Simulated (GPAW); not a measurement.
# Input and output of a self-consistent single point for GeP3O6 (R-3, 20 atoms in the cell) (GPAW)

Method: LDA (Perdew-Wang 92), GPAW PAW datasets LDA (gpaw-data 1.0.1) (plane waves; GPAW 25.7.0).

The input file:

```python
from ase import Atoms
from ase.units import GPa
from gpaw import GPAW

atoms = Atoms(['Ge', 'Ge', 'P', 'P', 'P', 'P', 'P', 'P', 'O', 'O', 'O', 'O', 'O', 'O', 'O', 'O', 'O', 'O', 'O', 'O'],
              cell=[[6.273650, 3.622094, 3.213403],
                    [-6.273650, 3.622094, 3.213403],
                    [0.000000, -7.244187, 3.213403]],
              scaled_positions=[[0.500000, 0.500000, 0.500000],
                                [0.000000, 0.000000, 0.000000],
                                [0.573980, 0.761660, 0.977150],
                                [0.426020, 0.238340, 0.022850],
                                [0.977150, 0.573980, 0.761660],
                                [0.022850, 0.426020, 0.238340],
                                [0.761660, 0.977150, 0.573980],
                                [0.238340, 0.022850, 0.426020],
                                [0.753300, 0.919390, 0.007040],
                                [0.246700, 0.080610, 0.992960],
                                [0.007040, 0.753300, 0.919390],
                                [0.992960, 0.246700, 0.080610],
                                [0.919390, 0.007040, 0.753300],
                                [0.080610, 0.992960, 0.246700],
                                [0.519780, 0.591190, 0.809780],
                                [0.480220, 0.408810, 0.190220],
                                [0.809780, 0.519780, 0.591190],
                                [0.190220, 0.480220, 0.408810],
                                [0.591190, 0.809780, 0.519780],
                                [0.408810, 0.190220, 0.480220]],
              pbc=True)

calc = GPAW(mode={'name': 'pw', 'ecut': 950},
            xc='LDA',
            kpts=(3, 3, 3),
            occupations={'name': 'fermi-dirac', 'width': 0.0},
            nbands=-6,
            convergence={'density': 1e-05, 'energy': 1e-05, 'bands': -4},
            symmetry={'symmorphic': False, 'tolerance': 0.0005},
            maxiter=120,
            txt='-')

atoms.calc = calc

energy = atoms.get_potential_energy()
print('Energy (eV):', round(energy, 6))
forces = atoms.get_forces()
print('Forces (eV/Ang):')
print(forces.round(5))
stress = atoms.get_stress()
print('Stress (GPa, Voigt):', (stress / GPa).round(4))
```

The program printed (abridged):

```
Input parameters:
  convergence: {bands: -4,
                density: 1e-05,
                energy: 1e-05}
  kpts: [3 3 3]
  maxiter: 120
  mode: {ecut: 950,
         name: pw}
  nbands: -6
  occupations: {name: fermi-dirac,
                width: 0.0}
  symmetry: {symmorphic: False,
             tolerance: 0.0005}

species:
  Ge:
    name: Germanium
    Z: 32.0
    valence: 4
    core: 28
    charge: 0.0
    file: Ge.LDA.gz

    # Using partial waves for Ge as LCAO basis

  P:
    name: Phosphorus
    Z: 15.0
    valence: 5
    core: 10
    charge: 0.0
    file: P.LDA.gz

    # Using partial waves for P as LCAO basis

  O:
    name: Oxygen
    Z: 8.0
    valence: 6
    core: 2
    charge: 0.0
    file: O.LDA.gz

    # Using partial waves for O as LCAO basis

Reference energy: -194006.167093  # eV

Spin-paired calculation

Convergence criteria:
 Maximum [total energy] change in last 3 cyles: 1e-05 eV / valence electron
 Maximum integral of absolute [dens]ity change: 1e-05 electrons / valence electron
 Maximum integral of absolute [eigenst]ate change: 4e-08 eV^2 / valence electron
 Maximum number of scf [iter]ations: 120

Symmetries present (total): 6
Symmetries with fractional translations: 0
27 k-points: 3 x 3 x 3 Monkhorst-Pack grid
6 k-points in the irreducible part of the Brillouin zone
       k-points in crystal coordinates                weights
   0:     0.00000000    0.00000000    0.00000000          1/27
   1:     0.33333333    0.00000000   -0.33333333          6/27
   2:     0.33333333    0.00000000    0.00000000          6/27
   3:     0.33333333    0.33333333   -0.33333333          6/27
   4:     0.33333333    0.33333333    0.00000000          6/27
   5:     0.33333333    0.33333333    0.33333333          2/27

Wave functions: Plane wave expansion
  Cutoff energy: 950.000 eV
  Number of coefficients (min, max): 29117, 29158
  Pulay-stress correction: 0.000000 eV/Ang^3 (de/decut=0.000000)

Occupation numbers: # Zero width

Eigensolver

Densities:
  Coarse grid: 60*60*60 grid
  Fine grid: 120*120*120 grid
  Total Charge: 0.000000

Density mixing:
  Method: separate
  Backend: pulay
  Linear mixing parameter: 0.05
  old densities: 5
  Damping of long wavelength oscillations: 50

Hamiltonian:
  XC and Coulomb potentials evaluated on a 120*120*120 grid
  External potential:
    NoExternalPotential

Number of atoms: 20
Number of atomic orbitals: 80
Number of bands in calculation: 61
Number of valence electrons: 110
Bands to converge: 57

Density initialized from atomic densities
  61 bands from LCAO basis set

Atomic positions and initial magnetic moments

Positions:
   0 Ge     0.000000    0.000001    4.820105    ( 0.0000,  0.0000,  0.0000)
   1 Ge     0.000000    0.000000    0.000000    ( 0.0000,  0.0000,  0.0000)
   2 P     -1.177439   -2.240844    7.431926    ( 0.0000,  0.0000,  0.0000)
   3 P      1.177439    2.240845    2.208283    ( 0.0000,  0.0000,  0.0000)
   4 P      2.529347    0.100731    7.431926    ( 0.0000,  0.0000,  0.0000)
   [... 15 lines left out ...]

Unit cell:
           periodic     x           y           z      points  spacing
  1. axis:    yes    6.273650    3.622094    3.213403    60     0.1202
  2. axis:    yes   -6.273650    3.622094    3.213403    60     0.1202
  3. axis:    yes    0.000000   -7.244187    3.213403    60     0.1202

  Lengths:   7.924911   7.924911   7.924910
  Angles:  104.677461 104.677461 104.677454

Effective grid spacing dv^(1/3) = 0.1266

     iter     time        total  log10-change:
                         energy   eigst   dens
iter:   1 --:--:--  -161.024203   +0.39
iter:   2 --:--:--  -156.204087   -1.03  -0.77
iter:   3 --:--:--  -143.980277   -0.30  -0.82
iter:   4 --:--:--  -143.861561   -1.70  -1.20
iter:   5 --:--:--  -144.648757   -0.96  -1.24
iter:   6 --:--:--  -143.580801   -1.06  -1.39
iter:   7 --:--:--  -143.310015   -1.91  -1.72
iter:   8 --:--:--  -143.277814   -2.18  -1.91
iter:   9 --:--:--  -143.270116   -2.82  -2.27
iter:  10 --:--:--  -143.253973   -2.91  -2.28
iter:  11 --:--:--  -143.253901   -4.29  -2.74
iter:  12 --:--:--  -143.253283c  -4.50  -2.77
iter:  13 --:--:--  -143.254288c  -4.08  -2.80
iter:  14 --:--:--  -143.252781   -4.22  -2.84
iter:  15 --:--:--  -143.253167   -4.09  -3.00
iter:  16 --:--:--  -143.252517c  -4.60  -2.99
iter:  17 --:--:--  -143.252472c  -5.11  -3.36
iter:  18 --:--:--  -143.252413c  -5.89  -3.46
iter:  19 --:--:--  -143.252390c  -6.12  -3.52
iter:  20 --:--:--  -143.252389c  -5.88  -3.56
iter:  21 --:--:--  -143.252391c  -6.28  -3.75
iter:  22 --:--:--  -143.252390c  -6.45  -3.77
iter:  23 --:--:--  -143.252388c  -7.07  -3.82
iter:  24 --:--:--  -143.252385c  -7.25  -3.85
iter:  25 --:--:--  -143.252382c  -7.48c -3.94
iter:  26 --:--:--  -143.252381c  -6.70  -4.05
iter:  27 --:--:--  -143.252381c  -7.35  -4.19
iter:  28 --:--:--  -143.252382c  -7.22  -4.22
iter:  29 --:--:--  -143.252382c  -7.36  -4.41
iter:  30 --:--:--  -143.252381c  -7.16  -4.47
iter:  31 --:--:--  -143.252381c  -8.66c -4.89
iter:  32 --:--:--  -143.252381c  -8.19c -5.04c

Converged after 32 iterations.

Dipole moment: (-0.000000, 0.000000, 0.000000) |e|*Ang

Energy contributions relative to reference atoms: (reference = -194006.167093)

Kinetic:       +129.593473
Potential:     -136.981289
External:        +0.000000
XC:            -138.142373
Entropy (-ST):   +0.000000
Local:           +2.277807
SIC:             +0.000000
--------------------------
Free energy:   -143.252381
Extrapolated:  -143.252381

Showing only first 2 kpts
 Kpt  Band  Eigenvalues  Occupancy
  0    53     -1.14650    2.00000
  0    54     -0.88289    2.00000
  0    55      2.32730    0.00000
  0    56      2.32730    0.00000

  1    53     -1.12288    2.00000
  1    54     -0.74494    2.00000
  1    55      2.22086    0.00000
  1    56      2.27381    0.00000

Fermi level: 0.79803

Gap: 2.521 eV
Transition (v -> c):
  (s=0, k=4, n=54, [0.33, 0.33, 0.00]) -> (s=0, k=4, n=55, [0.33, 0.33, 0.00])
No difference between direct/indirect transitions
Energy (eV): -143.252381

Forces in eV/Ang:
  0 Ge    0.00000    0.00000    0.00000
  1 Ge    0.00000    0.00000   -0.00000
  2 P     0.03040    0.19540   -0.03627
  3 P    -0.03040   -0.19540    0.03627
  4 P    -0.18442   -0.07138   -0.03627
   [... 15 lines left out ...]

Stress tensor:
     0.014759    -0.000000    -0.000000
    -0.000000     0.014759    -0.000000
    -0.000000    -0.000000     0.017512
Stress (GPa, Voigt): [ 2.3647  2.3647  2.8057 -0.     -0.     -0.    ]
```

The run converged in 32 iterations. GPAW prints stress with tension positive.

The starting cell comes from a database of computed structures (which also holds hypothetical and non-ambient phases and stackings), without a prior relaxation at this level.

Cost on one core of a shared machine: roughly 9 min.
